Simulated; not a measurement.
Consider a (001) superlattice of 6 double layers of Si and 4 of Ge (both in the zinc blende type), in-plane lattice that of Si; the cell holds Si12Ge8.

These are PBE (plane waves to 420 eV, PAW) values and carry that method's errors. No spin–orbit coupling; PBE gaps are too small against experiment. Its k-point mesh 8×8×1, Fermi–Dirac width 0.01 eV.

### Question
Predict its period and gap.

### Answer
- period = 28.29 Å
- in-plane lattice vector = 3.869 Å
- strain of bulk Ge held on this lattice, in plane and along the normal = -5.03 %, then +3.50 %
- PBE gap of the superlattice over the mesh and listed points off it = 0.18 eV
